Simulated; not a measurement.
A geometry from early in the relaxation of the (111)B surface of zinc-blende GaAs, As-terminated, H on every top atom (bottom of the slab: 3 H on 4 bottom sites).

Host crystal: zinc-blende GaAs, with a band gap (PBE, scalar-relativistic without spin-orbit coupling).

```xyz
39
Lattice="8.1256 0.0000 0.0000 -4.0628 7.0370 0.0000 0.0000 0.0000 30.0000" Properties=species:S:1:pos:R:3 pbc="T T T"
Ga     2.0139     1.1829     9.5958
Ga     6.1117     1.1829     9.5958
Ga     0.0000     4.6711     9.5958
Ga     4.0628     4.6913     9.8195
As     0.0000     2.3457    10.4907
As     4.0628     2.2932    10.4679
As    -1.9859     5.8904    10.4679
As     1.9859     5.8904    10.4679
Ga     0.0000     2.3457    12.9417
Ga     4.0628     2.3457    12.9417
Ga    -2.0314     5.8641    12.9417
Ga     2.0314     5.8641    12.9417
As     0.0000     0.0000    13.7710
As     4.0628     0.0000    13.7710
As    -2.0314     3.5185    13.7710
As     2.0314     3.5185    13.7710
Ga     0.0000     0.0003    16.2479
Ga     4.0628     0.0000    16.2517
Ga    -2.0312     3.5183    16.2479
Ga     2.0312     3.5183    16.2479
As     2.0306     1.1733    17.1160
As     6.0949     1.1733    17.1160
As     0.0000     4.6904    17.1160
As     4.0628     4.6913    17.1173
Ga     2.0268     1.1755    19.5804
Ga     6.0988     1.1755    19.5804
Ga     0.0000     4.6860    19.5804
Ga     4.0628     4.6913    19.5821
As     0.0000     2.3457    20.3802
As     4.0628     2.3426    20.3637
As    -2.0287     5.8657    20.3637
As     2.0287     5.8657    20.3637
H      2.0279     1.1748     8.0235
H      6.0976     1.1748     8.0235
H      0.0000     4.6873     8.0235
H      0.0000     2.3457    21.9178
H      4.0628     2.3466    21.9001
H     -2.0323     5.8636    21.9001
H      2.0323     5.8636    21.9001
```

Set-up: 39 atoms, 13.9 Å thick at the start with caps and adatoms (thin: gaps and levels are the slab's own); mesh 3x3x1; 0.025 eV smearing; dipole correction on; one frame; start symmetry kept, larger cells not searched; spin-polarised, no spin-orbit, no U.

Question: Which of the free atoms feel forces over three tenths of the largest with PBE, and what are they? Held atoms (counted from 1): 9, 10, 11, 12, 13, 14, 15, 16.

Answer: 

```
atom  Fx (eV/Å)     Fy     Fz
----  ---------  -----  -----
Ga4        0.00   0.00   0.44
Ga1       -0.11   0.07  -0.13
Ga2        0.11   0.07  -0.13
Ga3        0.00  -0.13  -0.13
H37        0.00  -0.01  -0.14
H38        0.01   0.00  -0.14
H39       -0.01   0.00  -0.14
```
